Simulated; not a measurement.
```yaml
crystal:
  lattice:
    - [2.71430, 0.00000, 0.00000]
    - [-1.35715, 2.35065, 0.00000]
    - [0.00000, 0.00000, 12.98871]
  atoms:
    - { symbol: Ru, position: [0.00000, 0.00000, 0.00000] }
    - { symbol: Ru, position: [0.66667, 0.33333, 0.16607] }
    - { symbol: Ru, position: [0.33333, 0.66667, 0.33639] }
    - { symbol: Ru, position: [0.66667, 0.33333, 0.50000] }
    - { symbol: Ru, position: [0.33333, 0.66667, 0.66361] }
    - { symbol: Ru, position: [0.66667, 0.33333, 0.83393] }
```

Computed with PBE (plane waves to 420 eV, PAW). Spin–orbit coupling is left out; the runs are not spin-polarised. Its k-point mesh 27×27×8, Fermi–Dirac width 0.1 eV.

Problem. Which polytype is this, and how does it compare with the cubic form?

Solution. Ru 6H (hchhhc), stacking ACBCBC, hexagonality 67 %, space group P-6m2 (a stacking that need not occur in nature); -67 meV/atom against 3C, layer spacing over a = 0.7975 (ideal 0.8165).
